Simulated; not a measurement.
System: MgO2H2 (P-3m1, No. 164). Method: PBE-D3(BJ) (plane waves, PAW).

Settings: plane-wave cutoff 500 eV, 12×12×8 k mesh (along the axes of the cell as run), Fermi–Dirac smearing 0.05 eV, scalar-relativistic PAW data made under PBE.

Computed at the level's own relaxed cell.

Task: Give the computed equilibrium volume per atom, equilibrium lattice constant a and c axis length.

Result: 
equilibrium volume per atom: 7.97 Å³/atom
equilibrium lattice constant a: 3.159 Å
c axis length: 4.609 Å

Static lattice: no zero-point or thermal effects.

It cost very roughly 70 core-seconds of CPU time.

The program is a code for electronic structure.
